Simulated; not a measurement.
Starting geometry of a relaxation of a model of amorphous Al₁₂As₁₂Te₃₆, as a machine-learned potential (CHGNet) left it. It is a model cell: composition and starting density were chosen by hand, and all elements were melted together.

```yaml
crystal:
  lattice:
    - [12.33924, 0.00000, 0.00000]
    - [0.00000, 12.33924, 0.00000]
    - [0.00000, 0.00000, 12.33924]
  atoms:
    - { symbol: Al, position: [0.48796, 0.33216, 0.37715] }
    - { symbol: Al, position: [0.02726, 0.89258, 0.62779] }
    - { symbol: Al, position: [0.01212, 0.28159, 0.90816] }
    - { symbol: Al, position: [0.01225, 0.73147, 0.16885] }
    - { symbol: Al, position: [0.42004, 0.65044, 0.80439] }
    - { symbol: Al, position: [0.53063, 0.32647, 0.66498] }
    - { symbol: Al, position: [0.86087, 0.43670, 0.20455] }
    - { symbol: Al, position: [0.12750, 0.92221, 0.88620] }
    - { symbol: Al, position: [0.56351, 0.14892, 0.07555] }
    - { symbol: Al, position: [0.53224, 0.77963, 0.20902] }
    - { symbol: Al, position: [0.21354, 0.50770, 0.53846] }
    - { symbol: Al, position: [0.52235, 0.79960, 0.47648] }
    - { symbol: As, position: [0.80565, 0.02668, 0.85498] }
    - { symbol: As, position: [0.69380, 0.91148, 0.70446] }
    - { symbol: As, position: [0.03641, 0.32438, 0.14413] }
    - { symbol: As, position: [0.15428, 0.07079, 0.47021] }
    - { symbol: As, position: [0.14158, 0.00307, 0.28705] }
    - { symbol: As, position: [0.16847, 0.02999, 0.70669] }
    - { symbol: As, position: [0.33358, 0.97382, 0.59819] }
    - { symbol: As, position: [0.17981, 0.30896, 0.28007] }
    - { symbol: As, position: [0.54787, 0.97469, 0.57209] }
    - { symbol: As, position: [0.68422, 0.17673, 0.90368] }
    - { symbol: As, position: [0.26238, 0.13821, 0.20988] }
    - { symbol: As, position: [0.05527, 0.23879, 0.42463] }
    - { symbol: Te, position: [0.85386, 0.61245, 0.06373] }
    - { symbol: Te, position: [0.66778, 0.28674, 0.49754] }
    - { symbol: Te, position: [0.81438, 0.34579, 0.98961] }
    - { symbol: Te, position: [0.99803, 0.07234, 0.97907] }
    - { symbol: Te, position: [0.87993, 0.21630, 0.27301] }
    - { symbol: Te, position: [0.54975, 0.58577, 0.11162] }
    - { symbol: Te, position: [0.33778, 0.32329, 0.55589] }
    - { symbol: Te, position: [0.85183, 0.75997, 0.61090] }
    - { symbol: Te, position: [0.52677, 0.62639, 0.60562] }
    - { symbol: Te, position: [0.00534, 0.56912, 0.31382] }
    - { symbol: Te, position: [0.52726, 0.12930, 0.75410] }
    - { symbol: Te, position: [0.69680, 0.77366, 0.35076] }
    - { symbol: Te, position: [0.52907, 0.91971, 0.04175] }
    - { symbol: Te, position: [0.49776, 0.44344, 0.84950] }
    - { symbol: Te, position: [0.68723, 0.46009, 0.33702] }
    - { symbol: Te, position: [0.36132, 0.11794, 0.99184] }
    - { symbol: Te, position: [0.51529, 0.35018, 0.15232] }
    - { symbol: Te, position: [0.36075, 0.79729, 0.33575] }
    - { symbol: Te, position: [0.67371, 0.08845, 0.25314] }
    - { symbol: Te, position: [0.00228, 0.45113, 0.52526] }
    - { symbol: Te, position: [0.16577, 0.73858, 0.54388] }
    - { symbol: Te, position: [0.68327, 0.48106, 0.71683] }
    - { symbol: Te, position: [0.97046, 0.28147, 0.69364] }
    - { symbol: Te, position: [0.93284, 0.88733, 0.30264] }
    - { symbol: Te, position: [0.32836, 0.86982, 0.78796] }
    - { symbol: Te, position: [0.21332, 0.60191, 0.73275] }
    - { symbol: Te, position: [0.18715, 0.81277, 0.06906] }
    - { symbol: Te, position: [0.12299, 0.46275, 0.98132] }
    - { symbol: Te, position: [0.45701, 0.11436, 0.33051] }
    - { symbol: Te, position: [0.34439, 0.50155, 0.36358] }
    - { symbol: Te, position: [0.23659, 0.29270, 0.88331] }
    - { symbol: Te, position: [0.59599, 0.77764, 0.86018] }
    - { symbol: Te, position: [0.97899, 0.77931, 0.81187] }
    - { symbol: Te, position: [0.83855, 0.84983, 0.09846] }
    - { symbol: Te, position: [0.34709, 0.63920, 0.02260] }
    - { symbol: Te, position: [0.87812, 0.06494, 0.64342] }
```

All values below come from PBE-D3(BJ), scalar-relativistic without spin-orbit coupling, PAW (unnamed code default set, large-core Te) (plane waves to 420 eV). Sampling: one k-point at (1/4, 1/4, 1/4); Fermi-Dirac width 0.05 eV; no spin polarisation. The cell may change its volume and shape.

Cut-offs for bonds: Al-Al 2.90 Å, Al-As 2.74 Å, Al-Te 3.16 Å, As-As 2.92 Å, As-Te 2.88 Å, Te-Te 3.31 Å.

Question: What does the relaxation do?

Answer: The energy falls by 181 meV/atom in 56 steps, and the largest force component goes from 1.12 to 0.023 eV/Å. The calculation finished and met its thresholds. The volume changes by -7.5 %, to 1738.3 Å³ (the energy change holds a step of up to some meV/atom where a fresh plane-wave basis is taken at the new cell). Stress components of up to 0.0 GPa stay. Mean coordination at one set of cut-offs (metal atoms count anions alone where O, N, F or Cl are present): Al 5.08 to 4.83, As 3.00 to 3.25, Te 2.97 to 3.03.

Question: Which 12 atoms move most, and how (Å, apart from the cell's own change and a common shift)?

Answer: 
| atom | dx | dy | dz |
|---|---|---|---|
| Te29 | 0.81 | 1.18 | 2.26 |
| Al2 | -0.32 | 1.26 | -0.26 |
| Al4 | -1.17 | 0.26 | 0.37 |
| As17 | 0.16 | -1.11 | -0.44 |
| Te48 | 0.04 | 1.17 | -0.19 |
| As24 | 1.15 | -0.19 | -0.10 |
| As16 | -0.69 | -0.65 | -0.63 |
| Te46 | 1.04 | -0.32 | 0.19 |
| Te60 | -0.71 | 0.73 | 0.21 |
| Te27 | -0.71 | -0.01 | -0.74 |
| Te36 | 0.69 | -0.51 | 0.49 |
| As15 | -0.82 | -0.51 | 0.13 |
